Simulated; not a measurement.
Take CsPbBr3 in the cubic perovskite structure (space group Pm-3m, No. 221; a = 5.8721 Å) as the base.

Levels (PAW): PBEsol (420 eV, no SOC); r2SCAN (500 eV, no spin-orbit coupling).

Its gap is 1.43 eV with PBEsol and 1.89 eV with r2SCAN.

Modification: cell and atoms relaxed at a pressure of 9 GPa.

With PBEsol the gap becomes 0.11 eV.

Problem. If the r2SCAN correction stayed the same, what would the r2SCAN gap be, and what does the r2SCAN run give?

Solution. A rigid correction of +0.46 eV gives 0.57 eV. The r2SCAN run gives 0.48 eV, so the correction itself changes by -0.09 eV.

Single points use the geometry relaxed with PBEsol. With Pb present, leaving out spin-orbit coupling can change the band edges. Load acts through the strain it causes; cell and atoms are relaxed under it. Whether these cells are dynamically stable was not tested. Competing high-pressure phases were not computed. Many cubic perovskites are stable only at high temperature; tilts and polar distortions were not tested. This is not the structure that CsPbBr3 has at room temperature and ambient pressure. A zero or small gap of CsPbBr3 under pressure 9 GPa can be the functional's error rather than a property of the material.
